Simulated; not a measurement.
We look at the strain energy of Hf, cell A over cell B. The value is E(A) − E(B), in meV per atom.

A: Hf (hcp, P6₃/mmc), 2 atoms in the cell, strained: lattice held at the given values, k-point mesh 16×16×9 on the run's own vectors.
```yaml
crystal:
  lattice:
    - [3.25623, 0.00000, 0.00000]
    - [-1.62811, 2.81998, 0.00000]
    - [0.00000, 0.00000, 4.96936]
  atoms:
    - { symbol: Hf, position: [0.33333, 0.66667, 0.25000] }
    - { symbol: Hf, position: [0.66667, 0.33333, 0.75000] }
```

B: Hf (hcp, P6₃/mmc), 2 atoms in the cell, k-point mesh 24×24×12 on the run's own vectors.
```xyz
2
Lattice="3.2044 0.0000 0.0000 -1.6022 2.7751 0.0000 0.0000 0.0000 5.0722" Properties=species:S:1:pos:R:3 pbc="T T T"
Hf     0.0000     1.8501     1.2680
Hf     1.6022     0.9250     3.8041
```

Computed with an electronic-structure code (plane waves, PAW), its PAW set soft_1, cutoff 420 eV, 500 eV for r2SCAN. The structures are at rest with PBE, within the held lattices; other levels are single points on them. Neutral cells; Fermi-Dirac smearing of at most 0.10 eV in the solids, energies taken to zero width. The lattices are those relaxed with PBE or held as stated, so at other levels the solids can be strained, which adds to the spread. A dispersion term (D3(BJ), or D4 for r2SCAN) was computed beside these levels and is taken off wherever the name lacks it. Nuclei at rest; no vibrational terms. The runs are scalar-relativistic, without spin-orbit coupling.

### Question
Give the value at the level PBE.

### Answer
8 meV/atom for A less B, so Hf (hcp, P6₃/mmc) (B) lies lower.

### Question
What do the other levels give, and how wide is the spread?

### Answer
```json
[
 {"Method": "r2SCAN", "value (meV/atom)": "9", "less PBE": "1"}
]
```

The levels span only 1 meV/atom, too little to tell them apart.

The program is an electronic-structure code.
